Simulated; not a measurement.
Consider a (110) superlattice of 7 layers of Si and 7 of BeSe (Si in the diamond structure, BeSe in zinc blende), in-plane lattice that of BeSe; the cell holds Si14Be7Se7.

Method: PBE (plane waves to 420 eV, PAW). Scalar-relativistic, without spin–orbit coupling; PBE gaps are too small against experiment. Its k-point mesh 7×5×1, Fermi–Dirac width 0.01 eV. The gap is an upper bound: band edges between the sampled k-points could narrow or close it.

Task: Predict its period and gap.

Result: 
```
Quantity                                                                              Result
---------------------------------------------------------------------  ---------------------
period                                                                               26.89 Å
in-plane lattice vector                                                              3.662 Å
strain of bulk Si held on this lattice, in plane and along the normal  -5.34 %, then +3.76 %
PBE gap of the superlattice over the mesh and listed points off it                   0.09 eV
```
